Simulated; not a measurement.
Take ZrO$_{2}$ (space group P4_2/nmc, No. 137) as the base.

```
CELL_PARAMETERS angstrom
      3.62082     0.00000     0.00000
      0.00000     3.62082     0.00000
      0.00000     0.00000     5.28425
ATOMIC_POSITIONS crystal
  Zr 0.00000 0.00000 0.00000
  Zr 0.50000 0.50000 0.50000
  O  0.00000 0.50000 0.19251
  O  0.00000 0.50000 0.69251
  O  0.50000 0.00000 0.30749
  O  0.50000 0.00000 0.80749
```

Cartesian axes are those of the cell as printed.

The values are results of PBE, PAW, 420 eV (no spin-orbit coupling), earlier PAW set, not measurements.

Strains are applied to the cell and any free atomic positions relax; under biaxial strain the out-of-plane vector relaxes too; under stress the whole cell relaxes.

One change was made to it. Results:

```csv
quantity,base,after
band gap,4.04 eV,4.12 eV
electron mass,"2.3 mₑ along c, 0.61 mₑ across (at Γ)","2.3 mₑ out of plane, 0.63 mₑ in plane (at Γ)"
smallest direct gap,4.14 eV,4.19 eV
```

Which change produced these results?
A. uniaxial strain ε_yy = +4.63 %
B. isotropic strain −0.57 %
C. biaxial strain −0.68 %, plane normal [001], relaxed out of plane
D. uniaxial stress, 5 GPa compression along z
E. isotropic strain −1.88 %

C, biaxial strain −0.68 %, plane normal [001], relaxed out of plane. For comparison, the electron mass in the other runs: uniaxial stress, 5 GPa compression along z gives 2.2 mₑ along z, 0.59 mₑ across (at Γ); isotropic strain −0.57 % gives 2.3 mₑ along c, 0.61 mₑ across (at Γ); uniaxial strain ε_yy = +4.63 % gives 2.3 mₑ along z, 0.60 mₑ across (at Γ); isotropic strain −1.88 % gives 2.2 mₑ along c, 0.60 mₑ across (at Γ).

Effective masses come from finite differences of ±0.01 Å⁻¹. Beyond what the load breaks, stability against distortions was not tested. This is not the structure that ZrO2 has at room temperature and ambient pressure.
